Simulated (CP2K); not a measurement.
**A short convergence ladder for PbTe (I4mm, 2 atoms in the cell)**

```
CELL_PARAMETERS angstrom
      4.55421     0.00000     0.00000
      2.27710     3.94406     0.00000
      2.27710     1.31469     3.71849
ATOMIC_POSITIONS crystal
  Te 0.50776 0.50776 0.49224
  Pb 0.00000 0.00000 0.00000
```

Base method: CP2K with PBE, GPW, DZVP-MOLOPT-SR-GTH basis, GTH-PBE potentials (GTH_POTENTIALS).

Base settings: CUTOFF = 400 Ry; REL_CUTOFF = 40 Ry; SMEAR/METHOD = FERMI_DIRAC; ELECTRONIC_TEMPERATURE = 580.23 K; KPOINTS/SCHEME = MONKHORST-PACK 3 3 3; XC_FUNCTIONAL = PBE; Te/BASIS_SET = DZVP-MOLOPT-SR-GTH-q6; Te/POTENTIAL = GTH-PBE-q6; Pb/BASIS_SET = DZVP-MOLOPT-SR-GTH-q4; Pb/POTENTIAL = GTH-PBE-q4.

**The width of Fermi-Dirac smearing**

The mesh stays at the base's, so the ladder's end is converged at best in this setting alone.

Only quantities that move along the ladder and can be compared are tabulated.

| ELECTRONIC_TEMPERATURE | free energy less the last step's (meV/atom) | pressure (GPa) | largest difference of a force vector from the last step's (eV/Å) |
|---|---|---|---|
| 11604.5 K | -652.58 | 5.64 | 0.099 |
| 5802.26 K | -82.49 | 2.89 | 0.034 |
| 2320.9 K | -1.29 | 2.58 | 0.001 |
| 1160.45 K | 0.00 | 2.58 | 0.000 |
| 232.09 K | 0.00 | 2.58 | 0.000 |

Widest ELECTRONIC_TEMPERATURE that holds the free energy within 2 meV/atom of the last step, with all finer ones: 2320.9 K; the step before is off by 82 meV/atom.

Widest ELECTRONIC_TEMPERATURE that holds the forces within 0.01 eV/Å of the last step, with all finer ones: 2320.9 K; the step before is off by 0.034 eV/Å.

Widest ELECTRONIC_TEMPERATURE that holds the pressure within 1 GPa of the last step, with all finer ones: 5802.26 K; the step before is off by 3.1 GPa.

On the base run: the starting cell has typed, rounded lattice constants, without a prior relaxation at this level. Its lattice was rescaled by up to half a per cent. One atom was moved a little off its site on purpose. Values carry the incompleteness of an atom-centred basis.
